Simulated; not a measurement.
```yaml
crystal:
  lattice:
    - [3.88570, 0.00000, 0.00000]
    - [0.00000, 3.88570, 0.00000]
    - [0.00000, 0.00000, 33.28876]
  atoms:
    - { symbol: Cd, position: [0.00000, 0.00000, 0.00444] }
    - { symbol: S, position: [0.50000, 0.50000, 0.00102] }
    - { symbol: Cd, position: [0.50000, 0.50000, 0.08332] }
    - { symbol: S, position: [0.00000, 0.00000, 0.08504] }
    - { symbol: Cd, position: [0.00000, 0.00000, 0.16772] }
    - { symbol: S, position: [0.50000, 0.50000, 0.16675] }
    - { symbol: Cd, position: [0.50000, 0.50000, 0.24895] }
    - { symbol: S, position: [0.00000, 0.00000, 0.24991] }
    - { symbol: Cd, position: [0.00000, 0.00000, 0.33335] }
    - { symbol: S, position: [0.50000, 0.50000, 0.33163] }
    - { symbol: Cd, position: [0.50000, 0.50000, 0.41222] }
    - { symbol: S, position: [0.00000, 0.00000, 0.41565] }
    - { symbol: Li, position: [0.00000, 0.00000, 0.49482] }
    - { symbol: Br, position: [0.50000, 0.50000, 0.50074] }
    - { symbol: Li, position: [0.50000, 0.50000, 0.58541] }
    - { symbol: Br, position: [0.00000, 0.00000, 0.58344] }
    - { symbol: Li, position: [0.00000, 0.00000, 0.66612] }
    - { symbol: Br, position: [0.50000, 0.50000, 0.66701] }
    - { symbol: Li, position: [0.50000, 0.50000, 0.75055] }
    - { symbol: Br, position: [0.00000, 0.00000, 0.74966] }
    - { symbol: Li, position: [0.00000, 0.00000, 0.83126] }
    - { symbol: Br, position: [0.50000, 0.50000, 0.83323] }
    - { symbol: Li, position: [0.50000, 0.50000, 0.92185] }
    - { symbol: Br, position: [0.00000, 0.00000, 0.91593] }
```

Levels used, each named beside its values: PBE (plane waves to 420 eV, PAW); HSE06 (plane waves to 420 eV, PAW). Geometries and values that name no level are of the first. No spin–orbit coupling; PBE gaps are too small against experiment. Its k-point mesh 8×8×1, Fermi–Dirac width 0.01 eV. HSE06 ran on meshes of its own (5×5×4); its edges and gaps are taken over the mesh and over extra points off it, mostly where PBE has its edges.

Q: This cell holds two materials in layers. Name them, and give its gap and band alignment.

A: A (001) superlattice of 6 layers of CdS and 6 of LiBr (both in the rock salt type), in-plane lattice that of CdS; the cell holds Cd6S6Li6Br6 (CdS held in this type, which need not be the stable form). Offsets are the edge of LiBr less that of CdS.
The PBE gap of the superlattice over the mesh and listed points off it is 0.50 eV, the valence offset, LiBr less CdS (PBE) is -1.15 eV and the valence offset, LiBr less CdS (HSE06 edges on the PBE line-up) is -1.38 eV.
